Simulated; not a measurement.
SrTiO$_{3}$ under load (space group R-3m), PBEsol with spin-orbit coupling, rigid bands run with an electronic-structure code. Condition of this run: uniaxial stress along [111] of -1 GPa (compression positive) (the target of the relaxation). Band gap 1.83 eV, N_c = 4.92e19 cm⁻³ and N_v = 2.21e20 cm⁻³ at 300 K, conductivity masses of 0.660 mₑ (electrons) and 1.87 mₑ (holes). Take k_BT = 0.02585 eV.

Q: A film of it is 2 nm thick. Estimate the confinement energies in an infinite well.

A: ħ²π²/(2m t²) = 0.376 eV·nm²/(m/mₑ × t²) gives 142 meV for electrons and 50.3 meV for holes, so the gap would widen to about 2.02 eV. Finite barriers and nonparabolic bands lower this, and with several valleys or bands the heaviest mass along the normal sets the lowest level, not this average.

Q: What thermal injection velocity √(2k_BT/πm) limits a ballistic channel?

A: 6.62e6 cm/s for electrons and 3.93e6 cm/s for holes, a ratio of √(m_h/m_e) = 1.68, for dilute carriers.

Q: Find the intrinsic carrier density and the intrinsic Fermi level.

A: n_i = √(N_c N_v) exp(−E_g/2k_BT) = 1.04e20 × exp(−35.39) = 4.4e4 cm⁻³. The level lies (k_BT/2) ln(N_v/N_c) = 19 meV from mid-gap (positive towards the conduction band). Each 0.1 eV added to the gap lowers n_i by a factor of 6.9.

Rigid bands with the computed gap, which PBEsol puts far below the measured one, so the real intrinsic density is lower by many orders of magnitude; masses take one relaxation time for all states.
